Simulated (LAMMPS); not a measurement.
LAMMPS 22 Jul 2025, classical MD, BKS: SiO2, 98304 atoms.

```
Quantity                                                                                                   Result
-----------------------------------------------  ----------------------------------------------------------------
task                                                                                                      MD, nve
potential                                                                                                     BKS
copies of the repeat unit                                                                                16×16×16
shape (slab and sphere leave vacuum in the box)                                                              bulk
temperature                                                                                                1500 K
steps                                                                                                         150
timestep                                                                                                     1 fs
neighbor skin                                                                                                 2 Å
neigh_modify                                                                            every 1 delay 0 check yes
thermo                                                                                                        100
pair cutoff                                                                                                  10 Å
newton                                                                                               on (default)
atom_modify sort (bins of 2 Å where set)                                                           1000 (default)
comm_style                                                                                        brick (default)
box                                                                                       116.8 × 116.8 × 116.8 Å
start                                            generated ideal β-cristobalite lattice, warmed in an untimed run
compared values                                           energy and forces of the first step, drift over the run
```

Machine: one whole node, Arm Neoverse V2, 96 cores on 1 socket, no SMT, 1 L3 cache group.

Times are wall-clock medians of two to five runs, from launch to exit, with nothing else on the machine. Unless noted, each process is bound to its own block of adjacent cores. The build: PyPI wheel: MPICH, OPENMP and OPT packages; another build can shift the numbers. Scratch files lie in a memory file system. A preparatory run goes ahead and isn't timed.

First run (64 ranks, kspace_style = pppm, kspace_accuracy = 0.0001, kmod = order 5 diff ik (default)):

```
Loop time of 1.26592 on 64 procs for 150 steps with 98304 atoms

Performance: 10.238 ns/day, 2.344 hours/ns, 118.490 timesteps/s, 11.648 Matom-step/s
92.2% CPU use with 64 MPI tasks x 1 OpenMP threads

MPI task timing breakdown:
Section |  min time  |  avg time  |  max time  |%varavg| %total
---------------------------------------------------------------
Pair    | 0.67095    | 0.68924    | 0.70726    |   1.0 | 54.45
Kspace  | 0.47856    | 0.49687    | 0.51565    |   1.2 | 39.25
Neigh   | 0.028174   | 0.028944   | 0.029658   |   0.2 |  2.29
Comm    | 0.04118    | 0.042084   | 0.043449   |   0.2 |  3.32
Output  | 7.666e-05  | 8.7965e-05 | 0.00015974 |   0.0 |  0.01
Modify  | 0.003564   | 0.0036974  | 0.0040776  |   0.1 |  0.29
Other   |            | 0.004993   |            |       |  0.39

Nlocal:           1536 ave        1559 max        1513 min
Histogram: 1 3 3 12 12 14 11 5 2 1
Nghost:        7769.45 ave        7799 max        7732 min
Histogram: 1 0 5 7 11 12 12 11 3 2
Neighs:         338467 ave      348658 max      326580 min
Histogram: 1 0 2 9 19 9 13 5 3 3

Total # of neighbors = 21661885
Ave neighs/atom = 220.35609
Neighbor list builds = 5
Dangerous builds = 0
```

Second run:

```
Loop time of 1.26021 on 64 procs for 150 steps with 98304 atoms

Performance: 10.284 ns/day, 2.334 hours/ns, 119.028 timesteps/s, 11.701 Matom-step/s
93.2% CPU use with 64 MPI tasks x 1 OpenMP threads

MPI task timing breakdown:
Section |  min time  |  avg time  |  max time  |%varavg| %total
---------------------------------------------------------------
Pair    | 0.6729     | 0.69035    | 0.70823    |   1.0 | 54.78
Kspace  | 0.47119    | 0.48941    | 0.5069     |   1.2 | 38.84
Neigh   | 0.028038   | 0.028922   | 0.029754   |   0.2 |  2.30
Comm    | 0.04179    | 0.042771   | 0.043555   |   0.2 |  3.39
Output  | 7.3751e-05 | 8.6746e-05 | 0.00015528 |   0.0 |  0.01
Modify  | 0.0036142  | 0.0037462  | 0.0038743  |   0.1 |  0.30
Other   |            | 0.00492    |            |       |  0.39

Nlocal:           1536 ave        1559 max        1513 min
Histogram: 1 3 3 12 11 16 10 5 2 1
Nghost:        7769.48 ave        7799 max        7732 min
Histogram: 1 0 5 7 11 12 12 11 3 2
Neighs:         338467 ave      348680 max      326581 min
Histogram: 1 0 2 9 19 9 13 5 3 3

Total # of neighbors = 21661919
Ave neighs/atom = 220.35644
Neighbor list builds = 5
Dangerous builds = 0
```

**Question.** The two loops take the same time within the noise, but the time outside the loop rises from 0.27 s to 1.3 s, and the k-space grid goes from 90 90 90 to 108 108 108. Which of these changes was made for the second run?
A) kspace_accuracy = 1e-06
B) kmod = diff ad
C) kspace_style = msm
D) kspace_style = pppm/stagger

**Answer.** B, kmod = diff ad. The largest move is in set-up, start and exit outside the loop: 0.27 s to 1.3 s. What the program resolved moves too: k-space grid from 90 90 90 to 108 108 108. The other changes gave 13 s (kspace_accuracy = 1e-06), 10 s (kspace_style = msm), 1.7 s (kspace_style = pppm/stagger), against 2.6 s here and 1.6 s at first.
